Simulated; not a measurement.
Adsorption energy and surface dipole of F on the 1x1 (100) surface of rock-salt TiC (cut with top plane C + Ti), one in a 2x1 cell, started at the site 'bridge C-Ti (span 2.2 Å)', worked from the runs' numbers; total energies count from the potentials' own zero.

Host crystal: rock-salt TiC, a metal or without a clear band gap (PBE).

Method: PBE (plane waves to 420 eV, PAW).

Set-up: 17 atoms, 6.6 Å thick at the start under the adsorbate (thin: gaps and levels are the slab's own); mesh 5x10x1; 0.1 eV smearing; dipole correction on; 8 atoms held, the rest relaxed; no symmetry held; no spin, no spin-orbit, no U, no dispersion correction. At the end it is bonded to Ti. In PBE it is, or lies within 0.03 eV of, the lowest of the starts that converged.

| quantity | value |
|---|---|
| slab with the adsorbate | -22822.574 eV |
| clean slab, same cell and mesh | -22014.297 eV |
| reference, ½ F2(g) | -805.593 eV |
| area of the cell | 18.78 Å² |
| change of the step from the bottom to the top vacuum level | 2.569 eV |

Problem. What is the adsorption energy against this reference?

Solution. E(slab + adsorbate) − E(slab) − E(reference) = -2.68 eV, so in this state the adsorbate is more stable than in the reference, at a coverage of 5.33 a nm².

Problem. What dipole does adsorption add to the slab along the outward normal (Helmholtz relation, ε₀ = 0.005526 e/(V·Å))?

Solution. p = −ε₀·A·ΔV = -0.267 e·Å = -1.28 D; its negative end points to the vacuum, which raises the vacuum level.
